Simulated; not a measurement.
```xyz
20
Lattice="3.9826 3.9829 0.0001 -3.9616 3.9620 0.0120 -0.0122 0.0123 7.9933" Properties=species:S:1:pos:R:3 pbc="T T T"
Sr     0.0272    -0.0157    -0.1543
Sr    -0.0344    -0.0029     4.1478
Sr     0.0134     3.9318    -0.1485
Sr     0.0004     3.9945     4.1540
Sn     1.9877     1.9822     1.9968
Ge     1.9816     1.9883     5.9934
Sn    -1.9844     1.9717     2.0027
Ge    -1.9905     1.9778     5.9994
O      1.8419     1.8422    -0.1232
O      2.1335     2.1221     4.1167
O     -1.8421     2.1151    -0.1173
O     -2.1267     1.8283     4.1227
O     -2.4489     3.9584     2.1292
O     -1.9456     3.9639     5.8587
O      2.4626     3.9679     1.8763
O      1.9472     3.9748     6.1401
O      0.0012     2.4465     2.1252
O     -0.0043     1.9435     5.8505
O      0.0126     5.4797     1.8803
O      0.0058     5.9951     6.1483
```

Calculation: PBE (plane waves to 420 eV, PAW). Spin–orbit coupling is left out. Its k-point mesh 4×4×3, Fermi–Dirac width 0.01 eV.

The cell above is already relaxed. Read off its composition, order, volume and interatomic distances, and give its PBE gap.

A 20-atom cell of Sr(Sn,Ge)O3 started in the perovskite structure, site fractions Sn 0.500, Ge 0.500, short-range order +0.33 among the nearest mixed sites of the first mixed sublattice (0 is random, a negative value favours unlike neighbours), space group P2_1/c at the end, an ordered arrangement that its symmetry holds.
| Property | Result |
|---|---|
| volume per atom | 12.61 Å³ |
| O–Sr bonds (within 1.22 times the sum of covalent radii) | 2.777 Å on average, from 2.552 to 3.178 (44) |
| Sn–Sr distances, not bonds (within 1.22 times the sum of covalent radii) | 3.538 Å on average, from 3.507 to 3.558 (16) |
| Ge–Sr distances, not bonds (within 1.22 times the sum of covalent radii) | 3.361 Å on average, from 3.343 to 3.382 (16) |
| O–Sn bonds (within 1.22 times the sum of covalent radii) | 2.073 Å on average, from 2.044 to 2.130 (12) |
| PBE gap over the mesh and listed points off it | 1.15 eV |
